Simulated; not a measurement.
CsCl-type TlI (high-temperature phase) was calculated with B3LYP (VWN-RPA form) (plane waves, PAW).

Settings: plane-wave cutoff 460 eV, 6×6×6 k mesh, Fermi–Dirac smearing 0.01 eV, scalar-relativistic PAW data made under PBE.

Cell (measured lattice):

```
TlI
1.0
    4.20500     0.00000     0.00000
    0.00000     4.20500     0.00000
    0.00000     0.00000     4.20500
Tl I
1 1
Direct
  0.00000   0.00000   0.00000
  0.50000   0.50000   0.50000
```

**Question.** What does this level give for the band gap, smallest direct gap on the k points sampled and Γ–Γ gap?

**Answer.** 
band gap: 2.76 eV
smallest direct gap on the k points sampled: 3.10 eV
Γ–Γ gap: 8.31 eV

Note: cell and atoms aren't relaxed at this level (pressure 2.8 GPa).

Spin–orbit coupling is not included; with these elements it can move the gap by several tenths of an eV or more.

The computed numbers hold no vibrational or temperature effects.

Cost on a shared machine: very roughly 5 core-minutes.
